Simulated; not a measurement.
Reference: TlBr (Cmcm), PBEsol, rigid bands (plane waves, PAW, scalar-relativistic); axes and stresses refer to this cell.

```yaml
crystal:
  lattice:
    - [2.16975, -6.07917, 0.00000]
    - [2.16975, 6.07917, 0.00000]
    - [0.00000, 0.00000, 4.86637]
  atoms:
    - { symbol: Tl, position: [0.39055, 0.60945, 0.75000] }
    - { symbol: Tl, position: [0.60945, 0.39055, 0.25000] }
    - { symbol: Br, position: [0.86371, 0.13629, 0.25000] }
    - { symbol: Br, position: [0.13629, 0.86371, 0.75000] }
```

The electron mass along z is 0.21 mₑ and the band gap is 1.83 eV. The Seebeck coefficient, n-type 1e19 cm⁻³ is -216 μV/K.

**Question.** Change: spin-orbit coupling switched on. What happens to electron mass along z, band gap, Seebeck coefficient, n-type 1e19 cm⁻³?

**Answer.** electron mass along z increases to 0.25 mₑ; band gap falls to 1.63 eV; Seebeck coefficient, n-type 1e19 cm⁻³ grows in size to -253 μV/K.

Masses are for dilute carriers at 300 K, harmonic means over directions unless an axis is named. Seebeck coefficients are for the stated density at 300 K, with one relaxation time for all states and whether or not that doping can be reached. Spin-orbit coupling is left out unless a row names it; without it the gap and masses of crystals with these elements can be far off. 

TlBr (Cmcm) is not the form stable at room temperature and pressure; it is a metastable, high-pressure, high- or low-temperature or hypothetical form.
